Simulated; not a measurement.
Cubic perovskite RbZnF₃, relaxed (plane waves) with several semilocal functionals. Each gives its own volume and its own bulk modulus:

```tsv
level	V0 (Å³/atom)	bulk modulus (GPa)	ln V0	ln B0
LDA	13.066	94.88	2.5700	4.5526
PBEsol	13.840	78.83	2.6276	4.3673
PBE	14.687	67.86	2.6870	4.2174
```

Problem. Fit a straight line to ln B0 against ln V0. What does it predict for r²SCAN, whose volume is 13.854 Å³/atom?

Solution. With x = ln V0 and y = ln B0: means 2.62820 and 4.37910; Σ(Δx Δy) = -0.01960, Σ(Δx²) = 0.006845, so the slope is -2.86. At x = 2.6286 the line gives y = 4.37910 + (-2.86) × (2.6286 − 2.62820) = 4.3780, or 79.68 GPa. The run with r²SCAN gives 83.26 GPa, +4.5 % from the line. The rows used scatter about it by up to 1.3 %, while the largest value lies 40 % above the smallest. For comparison, PBE's own equation of state has B′ = 4.7, the slope −d ln B/d ln V at a fixed functional; the two needn't agree, since functionals also differ at one volume.

The program's density-functional and Hartree–Fock values are scalar-relativistic unless marked +SOC, with PAW data made under PBE.

The program is a first-principles code.
